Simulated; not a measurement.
A periodic model of amorphous Si14B14C14N28: The frame is taken from the quench, at a set temperature of 300 K (mean kinetic temperature of the stretch 373 K), run with the CHGNet potential and a short-range wall. N atoms were pushed apart under 1.9 Å during the dynamics, to hinder bonds among them. The volume is set by the preparation, not predicted. It is a model cell: composition and starting density were chosen by hand, and all elements were melted together. Levels lie close to the Fermi energy in this frame, and no moments were tried. The stretch lasted under a few ps.

```
BCN2Si
1.0
    9.48510     0.00000     0.00000
    0.00000     9.48510     0.00000
    0.00000     0.00000     9.48510
Si B C N
14 14 14 28
Direct
  0.60579   0.58638   0.09327
  0.25313   0.01727   0.52400
  0.46725   0.01209   0.97095
  0.90333   0.66415   0.19747
  0.19187   0.31871   0.41033
  0.65700   0.34127   0.55513
  0.90438   0.20520   0.31903
  0.66803   0.38160   0.80878
  0.53353   0.82816   0.72468
  0.82066   0.65455   0.67539
  0.44445   0.75815   0.46640
  0.44988   0.30467   0.06108
  0.33289   0.74959   0.13906
  0.35991   0.51749   0.89983
  0.08394   0.79573   0.60303
  0.08909   0.65842   0.79213
  0.85738   0.63549   0.97279
  0.88238   0.45391   0.42848
  0.80374   0.92124   0.27820
  0.69638   0.15443   0.16521
  0.52164   0.41553   0.31322
  0.33540   0.52100   0.27576
  0.10092   0.60552   0.38633
  0.50840   0.12452   0.69129
  0.19645   0.97559   0.08367
  0.21237   0.10518   0.86430
  0.39909   0.24312   0.47016
  0.07960   0.82909   0.29757
  0.61774   0.81602   0.55477
  0.84150   0.33681   0.03597
  0.41026   0.67359   0.65627
  0.11597   0.65823   0.94875
  0.23900   0.27005   0.83504
  0.43841   0.64849   0.28370
  0.56116   0.14526   0.08673
  0.17810   0.85480   0.17424
  0.64790   0.77262   0.88094
  0.13654   0.94695   0.65623
  0.14034   0.76078   0.44608
  0.27899   0.84997   0.45319
  0.57637   0.74896   0.01486
  0.17845   0.32211   0.71318
  0.38720   0.57766   0.73559
  0.52146   0.34669   0.44300
  0.07565   0.20085   0.34342
  0.57055   0.56829   0.27575
  0.54231   0.46163   0.97104
  0.77697   0.70594   0.84977
  0.00154   0.69205   0.67900
  0.95160   0.56309   0.36359
  0.27901   0.04759   0.97884
  0.40059   0.38257   0.23034
  0.20913   0.50307   0.35635
  0.25354   0.63235   0.99376
  0.41264   0.11787   0.56379
  0.92143   0.82858   0.27327
  0.74475   0.77349   0.55663
  0.70934   0.48759   0.66548
  0.46226   0.83906   0.04136
  0.78603   0.58117   0.09274
  0.12387   0.02346   0.76628
  0.77977   0.07023   0.28936
  0.32084   0.34272   0.92153
  0.15354   0.36304   0.59816
  0.81407   0.36206   0.90962
  0.49662   0.00605   0.78585
  0.59734   0.24801   0.70877
  0.99504   0.65825   0.02126
  0.81744   0.32825   0.44243
  0.82063   0.25838   0.14230
```

The numbers are results of PBE, scalar-relativistic without spin-orbit coupling (plane waves to 420 eV, PAW), not measurements. Sampling: the zone centre alone; Fermi-Dirac width 0.02 eV; no spin polarisation. One k-point is coarse where levels lie close to the Fermi energy, as here: forces can move by some tenths of an eV/Å on a denser mesh.

Q: What static pressure (without the ions' kinetic part) does the frame have on this sampling and cutoff?

A: -0.28 GPa

Q: Predict the force on each atom.

A: 
```tsv
atom	Fx	Fy	Fz
Si1	1.70	-1.27	2.23
Si2	1.99	1.12	-1.00
Si3	0.16	0.08	1.10
Si4	1.35	-0.76	0.94
Si5	1.62	-0.29	0.70
Si6	1.88	1.55	0.90
Si7	-0.81	0.50	-0.54
Si8	-0.48	1.17	1.81
Si9	-0.53	1.86	2.40
Si10	-2.09	0.29	-0.56
Si11	-0.34	-1.84	-1.68
Si12	-0.25	0.47	0.13
Si13	0.62	-0.08	-1.37
Si14	1.28	0.24	-0.11
B15	-0.13	0.46	-1.27
B16	-0.37	1.08	-0.02
B17	-2.04	1.51	-2.46
B18	0.60	1.22	-0.95
B19	0.57	1.35	-0.03
B20	1.27	-1.04	0.55
B21	-0.44	2.03	-0.15
B22	-1.35	-1.09	0.89
B23	1.74	0.68	1.07
B24	-1.34	-0.87	-0.59
B25	2.02	-0.69	-1.49
B26	-2.97	2.65	-4.39
B27	-0.34	-0.09	0.22
B28	0.12	-0.12	0.95
C29	-1.50	0.32	-0.66
C30	-0.62	-0.68	-2.02
C31	1.60	4.97	-2.57
C32	1.41	-0.51	-3.15
C33	-3.27	-3.75	-1.94
C34	-1.41	0.61	1.08
C35	-1.31	0.17	-1.35
C36	-0.67	1.73	0.45
C37	-0.90	-1.86	0.99
C38	-1.37	0.36	1.40
C39	-0.08	1.38	-0.93
C40	0.28	-1.46	-0.53
C41	0.06	3.26	-3.18
C42	1.59	-0.58	2.58
N43	-1.79	-4.73	2.47
N44	-0.66	-1.88	0.77
N45	0.03	0.50	0.07
N46	2.06	-1.19	-1.45
N47	-0.76	-0.77	-0.63
N48	1.20	-1.58	1.45
N49	-0.01	-1.40	1.24
N50	-0.38	-0.27	-0.47
N51	0.29	-1.78	4.37
N52	-0.95	-0.54	-3.04
N53	-0.94	-1.28	-0.62
N54	1.14	0.45	2.36
N55	-0.12	1.70	-0.81
N56	-1.29	0.55	-0.51
N57	2.83	-1.70	-0.19
N58	0.38	0.06	-0.06
N59	-0.08	0.86	-0.14
N60	-1.12	-0.06	0.94
N61	0.74	-0.09	2.04
N62	-0.21	-1.41	-0.95
N63	2.29	1.36	2.47
N64	-1.59	0.00	-2.55
N65	0.99	-0.73	1.53
N66	0.06	-0.23	1.16
N67	0.85	0.33	-1.24
N68	0.91	-0.11	2.32
N69	-0.92	-0.58	0.75
N70	-0.20	0.47	1.27
```
(forces in eV/Å)
